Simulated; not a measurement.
# zinc-blende GaP: the defect P on the Ga site (broken-bond start)

Level of theory: PBE, PAW (plane waves to 420 eV). The supercell holds 64 host sites (2×2×2 repeats of a cell of 8 atoms), with a 2×2×2 shifted k-point sampling for the final energies. Sites at the start: the Ga site; started 0.95 Å off site, one bond broken. Energies of charged states are corrected for periodic images (point charge plus alignment at distant sites). Dielectric constants: PBE linear response of the host. Host gap at this level: 1.57 eV. These values are not converged in cell size to better than tenths of an eV. PBE underestimates the host's gap, which shifts levels and can delocalise carriers. Spin–orbit coupling is left out. Each state is the lowest found from its start.

Formation energies E_f are given with the Fermi level at the valence-band maximum. Chemical conditions: Ga-rich (Δμ(Ga) = 0.00 eV, Δμ(P) = -0.86 eV; only phases computed here count, gases as isolated molecules at 0 K); P-rich (Δμ(Ga) = -0.86 eV, Δμ(P) = 0.00 eV; only phases computed here count, gases as isolated molecules at 0 K). Reference phases: Ga: alpha gallium, P: black phosphorus.

Charges with a result: +1, 0, −1. Others weren't obtained, and one of them could lie lower, also by skipping a charge.

| charge | moment (μB) | largest move off a lattice site (Å) | image correction with alignment (eV) | E_f, Ga-rich (eV) | E_f, P-rich (eV) |
|---|---|---|---|---|---|
| +1 | 1.0 | 0.04 | 0.11 | 2.73 | 1.01 |
| 0 | not spin-polarised | 1.25 | 0.00 | 3.65 | 1.93 |
| −1† | 1.0 | 0.39 | 0.15 | – | – |

† Not settled in this cell, so no level is given: charge −1: level within 0.1 eV of a band edge or past it.

Not the lowest form: the same atoms on another site or from another start ended lower, by 0.12 eV at charge 0. At charge +1 the P atom went back to the Ga site, while at charge 0 it stayed off site with the bond broken. The level below joins these two forms and isn't that of the lowest neutral form.

Transition levels above the valence-band maximum: ε(+1/0) = 0.92 eV.

Flagged in the runs: a strain field that reaches the edge of the cell.
